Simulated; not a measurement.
# Band gap of PbTe (within 0.1 Å of Fm-3m, No. 225, 8 atoms in the cell; start mp-1079574; rock-salt structure, the phase at ambient pressure) at several levels of theory

No measured value is used here.

| level (code) | value (eV) | cell (Å³/atom) |
|---|---|---|
| LDA | (withheld) | 32.46 |
| PBEsol+SOC | 0.13 (direct) | 33.84 |
| PBE-D3(BJ) | 0.74 | 33.84 |
| PBE-D4 | 0.74 | 33.88 |
| r²SCAN+SOC | 0.08 (direct) | 33.84 |
| r²SCAN+rVV10 | 1.02 | 34.17 |
| r²SCAN0 | (withheld) | 33.84 |

Problem. Fill in the missing entries.

Solution. 
- LDA, value (eV): 0.57
- r²SCAN0, value (eV): 1.88

Computed values are for a static lattice. Levels without +SOC have no spin–orbit coupling; where heavier elements are present it shifts gaps, mostly down, and can invert bands.  PBE-D3(BJ), PBE-D4: the gap is read on the k mesh or supercell of the run alone and can be too large. PBE-D3(BJ), PBE-D4: a distance lies near a switch of the dispersion term, which can move the cell. PBE-D3(BJ), PBE-D4: the relaxation could not lower the start's symmetry, so the cell can be a saddle point above a distorted one. Values are at the level's own relaxed cell; PBEsol+SOC at the PBE-D3(BJ) cell; r²SCAN+SOC at the PBE-D3(BJ) cell; r²SCAN0 at the PBE-D3(BJ) cell. Cutoffs and k meshes differ between the levels. The program's density-functional and Hartree–Fock values are scalar-relativistic unless marked +SOC, with PAW data made under PBE.

A start named mp-… is a Materials Project structure, which need not be a measured phase.
